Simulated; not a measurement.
We consider antifluorite Na2Te, described by PBEsol-D3(BJ) (PAW).

Numerical settings: plane-wave cutoff 520 eV, 8×8×8 k mesh, Fermi–Dirac smearing 0.01 eV, scalar-relativistic PAW data made under PBE.

Cell (relaxed at this level):

```
CELL_PARAMETERS angstrom
      0.00000     3.54615     3.54615
      3.54615     0.00000     3.54615
      3.54615     3.54615     0.00000
ATOMIC_POSITIONS crystal
  Na 0.25000 0.25000 0.25000
  Na 0.75000 0.75000 0.75000
  Te 0.00000 0.00000 0.00000
```

Question: Give the computed bulk modulus B0, band gap and pressure derivative B′ of the bulk modulus.

Answer: 
- bulk modulus B0 = 23.7 GPa
- band gap = 2.19 eV
- pressure derivative B′ of the bulk modulus = 4.3

Note: the volume lies 8 % below that of the published cell.

Spin–orbit coupling is not included; with these elements it can move the gap by several tenths of an eV or more.

Computing time: about 40 core-seconds (a rough figure).
